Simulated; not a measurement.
**Alloy series in HfO2**

Take HfO2 (space group P4_2/nmc, No. 137; a = 3.577 Å, c = 5.203 Å) as the base.

The other end (x = 1) is ZrO2 (space group P4_2/nmc, No. 137): 11.30 Å³/atom, gap 4.60 eV; this end may not be an ambient phase.

Zr replaces a fraction x of Hf; each row is one arrangement (x, atoms in the cell, starting space group or random), fully relaxed.

All numbers come from r2SCAN (plane waves to 500 eV, PAW, no spin-orbit coupling).

Notes on the quantities. gap character: in this cell's own zone, which can be folded.

```tsv
case	gap character	band gap
base	–	5.27 eV
x(Zr) = 0.25, 12 atoms, P-42m	indirect, Z → Γ	…
x(Zr) = 0.25, 12 atoms, Pmm2	indirect, Z → Γ	5.02 eV
x(Zr) = 0.25, 12 atoms, P-4m2	direct at Γ	4.94 eV
x(Zr) = 0.5, 12 atoms, P2_1/m (arrangement B)	indirect, Y₂ → Γ	4.85 eV
x(Zr) = 0.5, 12 atoms, Pban	indirect, Y → Γ	4.85 eV
x(Zr) = 0.5, 12 atoms, P2_1/m (arrangement A)	indirect, A → Γ	4.82 eV
x(Zr) = 0.75, 12 atoms, Pmm2	indirect, S–Y (57 % along) → Γ	4.71 eV
x(Zr) = 0.75, 12 atoms, P-4m2	indirect, M–Γ (55 % along) → Γ	4.69 eV
x(Zr) = 0.75, 12 atoms, Amm2	indirect, Y → Γ	4.71 eV
```

Q: Some entries are withheld; estimate them.

A: 
- x(Zr) = 0.25, 12 atoms, P-42m, band gap: 5.01 eV

Each cell is one ordered arrangement of few atoms, which overstates ordering effects compared with a random alloy. Spin-orbit coupling, missing from the scalar runs, can matter with Hf. Whether these cells are dynamically stable was not tested. This is not the structure that HfO2 has at room temperature and ambient pressure. This is not the structure that ZrO2 has at room temperature and ambient pressure. k-point labels follow each cell's own Brillouin zone.

The program is an electronic-structure code.
